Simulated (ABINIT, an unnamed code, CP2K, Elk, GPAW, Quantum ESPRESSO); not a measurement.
# Code comparison for SnSe (Pnma, 8 atoms in the cell)

Self-consistent single point.

```xyz
8
Lattice="11.9257 0.0000 0.0000 0.0000 4.2187 0.0000 0.0000 0.0000 4.8062" Properties=species:S:1:pos:R:3 pbc="T T T"
Sn     7.3795     3.1640     1.8098
Sn     4.5462     1.0547     2.9964
Sn    10.5091     1.0547     4.2129
Sn     1.4167     3.1640     0.5933
Se     1.7716     1.0547     2.4472
Se    10.1542     3.1640     2.3590
Se     4.1913     3.1640     0.0441
Se     7.7344     1.0547     4.7621
```

All programs got the same cell, k-point mesh and kind of occupations (some realise fixed ones as a very narrow smearing) (in the unnamed code's words: kpoints.mp_grid.grid = 1 3 3; scf.occupations.method = fixed); potentials, basis and cutoffs are each program's usual ones.

```csv
code,model,pressure (GPa),largest force (eV/Å),gap on the mesh (eV),k-points,cutoff
GPAW,"PBE, GPAW PAW datasets PBE (gpaw-data 1.0.1)",-1.43,0.423,0.774,4,600 eV
Quantum ESPRESSO,"PBE, GBRV 1.5 ultrasoft (PBE) pseudopotentials",-1.36,0.407,0.777,4,40 Ry
unnamed code,"PBE, default PAW files",-1.33,0.413,0.781,4,30.9 Ry
ABINIT,"PBE, norm-conserving pseudopotentials (PseudoDojo nc-sr-05 PBE standard)",-1.32,0.403,0.773,4,43 Ha
CP2K,"PBE, GPW, DZVP-MOLOPT-SR-GTH basis, GTH-PBE potentials (GTH_POTENTIALS)",-0.61,0.341,0.761,5,grid 400 Ry
Elk,"PBE, all-electron FP-LAPW, Elk's shipped species files, APW+lo basis with extra local orbitals",–,0.501,–,4,rgkmax 8
```

Size of the force on each atom (eV/Å): Sizes of forces hide their directions.

| code | Sn1 | Sn2 | Sn3 | Sn4 | Se5 | Se6 | Se7 | Se8 |
|---|---|---|---|---|---|---|---|---|
| GPAW | 0.423 | 0.423 | 0.423 | 0.423 | 0.295 | 0.295 | 0.295 | 0.295 |
| Quantum ESPRESSO | 0.407 | 0.407 | 0.407 | 0.407 | 0.279 | 0.279 | 0.279 | 0.279 |
| unnamed code | 0.413 | 0.413 | 0.413 | 0.413 | 0.283 | 0.283 | 0.283 | 0.283 |
| ABINIT | 0.403 | 0.403 | 0.403 | 0.403 | 0.279 | 0.279 | 0.279 | 0.279 |
| CP2K | 0.341 | 0.341 | 0.341 | 0.341 | 0.217 | 0.217 | 0.217 | 0.217 |
| Elk | 0.501 | 0.501 | 0.501 | 0.501 | 0.339 | 0.339 | 0.339 | 0.339 |

A dash marks a value that a program does not give, or that is left out as unsure.

No gap is tabulated for Elk: it is not read from that output, or partly filled or unconverged empty levels leave it unsure.

Gaps are read on the mesh.

The spread over the programs that give each value: pressure within 0.82 GPa; largest force within 0.160 eV/Å; gap on the mesh within 0.020 eV.

The starting cell comes from a database of computed structures (which also holds hypothetical and non-ambient phases and stackings), without a prior relaxation at this level. Its lattice was rescaled by a random factor within 2.5 % of one.

### Question
Why do the programs differ, and what cannot be compared?

### Answer
Differences of this kind can come from the potentials, where these differ, and from what each basis and cutoff leave unconverged. The valence holds different numbers of electrons (GPAW 80, Quantum ESPRESSO 80, the unnamed code 120, ABINIT 120, CP2K 40). The zero of total energies and Fermi levels follows the potentials and each program's conventions, so they are not compared here. CP2K uses small atom-centred bases, whose incompleteness enters pressures, forces and empty levels differently from a plane-wave cutoff. Elk treats all electrons, but the usual bases taken here (sphere radii, linearisation, local orbitals, empty states) were not tested for convergence, so the values are no reference for the others. The unnamed code's pressure is given at a fixed set of plane waves, as the other plane-wave codes print theirs. The programs reduce the same mesh by symmetry to different extents, which changes the work and not the result. In the force vectors, Elk (by 0.091) lies more than 0.08 eV/Å from the median of the plane-wave programs.

The shared mesh is coarse (it stands for a supercell whose shortest vector is 12 Å), so the values are not converged in it.

Keys are those of the unnamed code.
